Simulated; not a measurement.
## Ge2Sb2Te5, point defects

Take an 18-atom supercell of Ge₂Sb₂Te₅ (space group P-3m1, No. 164; a = 4.223 Å, c = 16.871 Å) at its relaxed geometry as the base.

One neutral defect a cell, atoms relaxed at fixed cell.

Level of theory: PBEsol, PAW, cutoff 420 eV, without spin-orbit coupling.

```csv
variant,pressure,largest displacement of a host atom from its site in the perfect cell
perfect supercell,0.0 GPa,–
Te on a Sb site (antisite),-0.4 GPa,0.13 Å
Te interstitial (started 2.79 Å from the nearest host atom),4.4 GPa,0.45 Å
Ge vacancy,-1.5 GPa,0.29 Å
```

In so small a cell the defect repeats every few ångströms: this is an ordered compound, not a dilute defect. The mesh was chosen for an insulator and is coarse for the gapless case. Seeded moments were not kept for Te on a Sb site (antisite), Te interstitial (started 2.79 Å from the nearest host atom) and Ge vacancy.
